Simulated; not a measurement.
**What H interstitial (started 2.47 Å from the nearest host atom), symmetric start does to InSe**

Start from an 8-atom supercell of InSe in the beta-GaS type structure (space group P6_3/mmc, No. 194; a = 3.953 Å, c = 16.309 Å; layered, stacked along the Cartesian z axis) at its relaxed geometry.

Modification: a neutral H interstitial (started 2.47 Å from the nearest host atom), symmetric start in the middle plane of an InSe layer, not in the gap between layers, atoms relaxed at fixed cell.

Method: PBEsol-D3(BJ)/PAW, scalar-relativistic without spin-orbit coupling, earlier PAW set. Γ-centred 7×7×7 mesh, Fermi–Dirac width 0.01 eV.

```tsv
quantity	base	changed	shift
pressure	0.0 GPa	-0.6 GPa	-0.6 GPa
largest displacement of a host atom from its site in the perfect cell	–	0.05 Å	–
```

The cell is small, so the values are those of an ordered compound at a high defect concentration; dilute-limit values will differ. A case with no gap was solved on a k-mesh chosen for an insulator, which is coarse for it. The defect started on the symmetric site and kept its symmetry, so it may sit on a saddle. Starting moments died away, wholly or in part, for H interstitial (started 2.47 Å from the nearest host atom); another magnetic solution may exist. The defect cell is spin-polarised and ends with 0.0 μB.
